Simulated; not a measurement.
The starting structures come from a database of crystals and need not be the phases stable at ambient conditions.

Evanescent states of ZrS2 (P-3m1, CdI2 type, not sure to be the ambient phase, 3 atoms a cell, 21.8 Å³ an atom, 3 GPa at this level) along the normal of (110)

Method: r2SCAN (plane waves, PAW).

The gap is the functional's own, uncorrected, and κ follows it; spin-orbit coupling is left out. Mid-gap values are interpolated between the computed energies.

Energies count from the valence-band top; κ is the least over a 6×6 mesh across the current.

| E (eV) | κ (1/Å) | where |
|---|---|---|
| 0.03 | 0.114 | Γ |
| 0.09 | 0.123 | Γ |
| 0.15 | 0.131 | Γ |
| 0.21 | 0.138 | Γ |
| 0.27 | 0.144 | Γ |
| 0.33 | 0.150 | Γ |
| 0.39 | 0.155 | Γ |
| 0.45 | 0.159 | Γ |
| 0.51 | 0.162 | off Γ |
| 0.57 | 0.154 | off Γ |
| 0.63 | 0.145 | off Γ |
| 0.69 | 0.134 | off Γ |
| 0.75 | 0.121 | off Γ |
| 0.81 | 0.104 | off Γ |
| 0.87 | 0.082 | off Γ |
| 0.93 | 0.047 | off Γ |

### Question
How thick must the barrier be to attenuate the transmission by 10^8 when the electrodes' Fermi level lies at 0.03 eV, and what attenuation does that film give at 0.51 eV?

### Answer
d = 8 ln 10 / (2 × 0.114) = 80.8 Å. At 0.51 eV it gives 8 × 0.162/0.114 = 11.4 decades.
